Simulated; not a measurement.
Consider a periodic stack without vacuum, tetragonal BaTiO3 (1 1 0) on zinc-blende GaAs (1 1 0) (film strained to the substrate, faces as cut): substrate slab As8Ga8, film Ba3Ti3O11, surface cells [[0, -1], [1, 0]] and [[1, 0], [0, 1]], film strained by -3.3 and +1.9 %, faces AsGa/AsGa and O/O as cut (like faces can put a slab off its formula). Its start:

```xyz
33
Lattice="4.0628 -0.0003 0.0094 0.0007 5.7422 -0.2092 0.0609 1.9099 26.5032" Properties=species:S:1:pos:R:3 pbc="T T T"
As     3.3592     0.7000     1.1750
As     1.3228     3.6316     2.9252
As     3.3503     0.8427     5.1937
As     1.3145     3.7741     7.0218
As     3.3432     0.9835     9.2456
As     1.3026     3.9109    11.0574
As     3.3319     0.9655    13.5263
As     0.0314     3.3922    15.9895
Ga     3.3533     5.1035     2.9793
Ga     1.3301     2.0301     0.9109
Ga     3.3460     5.2150     7.0475
Ga     1.3193     2.2812     5.0050
Ga     3.3318     5.3750    11.1264
Ga     1.3124     2.4061     9.0840
Ga     1.3461     5.2868    14.3077
Ga     1.3133     2.7718    13.2988
Ba     3.4983     6.4588    18.1609
Ti     1.5165     3.5791    18.3877
O      3.4263     3.6531    17.9416
O      1.0018     4.9349    16.2893
O      1.2007     2.3046    16.7497
Ba     3.4508     3.6764    21.3724
Ti     1.3548     6.5352    21.2394
O      3.5204     6.5298    20.8577
O      1.4754     2.2729    19.5632
O      1.4397     5.0810    19.3954
Ba     3.3918     6.1943    24.5944
Ti     1.3006     3.3491    24.2704
O      3.4802     3.5369    23.9712
O      1.4261     5.2489    22.4714
O      1.4331     2.3067    22.4367
O      1.3595     7.6729    25.0221
O      1.3981     4.6787    25.6745
```

The start was prepared with a machine-learned potential and then 39 steps of this same PBE relaxation, so it is already close to the relaxed structure. The result is one local minimum, with the in-plane cell held and forces under 0.04 eV/Å; the film can end far from its bulk form.

The numbers are results of PBE (plane waves to 420 eV, PAW), not measurements. Spin–orbit coupling is left out; the runs are not spin-polarised; PBE gaps are too small against experiment. Its k-point mesh 6×4×1, Fermi–Dirac width 0.05 eV.

Question: Read the geometry of the interfaces off these nearly relaxed positions, and so estimate that of the relaxed stack.

Answer (four kinds of contact are listed; there can be others, such as Ga–Ti): 
- interface area = 23.3 Å²
- period = 26.58 Å
- gaps between the outermost planes at the two interfaces = 0.34 and 1.71 Å
- As–Ba contacts across the interfaces within 1.22 times the sum of covalent radii = 3, mean 3.67 Å
- As–O contacts across the interfaces within 1.22 times the sum of covalent radii = 3, mean 1.89 Å
- Ga–O contacts across the interfaces within 1.22 times the sum of covalent radii = 2, mean 1.97 Å
- As–Ti contacts across the interfaces within 1.22 times the sum of covalent radii = 1, mean 2.83 Å
